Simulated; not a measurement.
The starting structures come from a database of crystals and need not be the phases stable at ambient conditions.

 Where the default PAW files enter, the runs use the earlier of the program's two default sets.

**Evanescent states of HgSe (P3_221, not sure to be the ambient phase, 6 atoms a cell, 25.8 Å³ an atom) along the hexagonal a axis**

Method: PBEsol (plane waves, PAW).

The gap is the functional's own, uncorrected, and κ follows it; spin-orbit coupling is left out. Mid-gap values are interpolated between the computed energies.

Energies count from the valence-band top; κ is the least over a 4×4 mesh across the current.

```tsv
E (eV)	κ (1/Å)	where
0.03	0.063	off Γ
0.07	0.085	off Γ
0.12	0.097	off Γ
0.17	0.107	off Γ
0.23	0.116	off Γ
0.28	0.124	off Γ
0.33	0.131	off Γ
0.38	0.133	Γ
0.42	0.125	Γ
0.47	0.115	Γ
0.53	0.102	Γ
0.57	0.080	Γ
```

Question: How thick must the barrier be to attenuate the transmission by 10^6 when the electrodes' Fermi level lies at 0.57 eV, and what attenuation does that film give at 0.38 eV?

Answer: d = 6 ln 10 / (2 × 0.080) = 86.3 Å. At 0.38 eV it gives 6 × 0.133/0.080 = 10.0 decades.
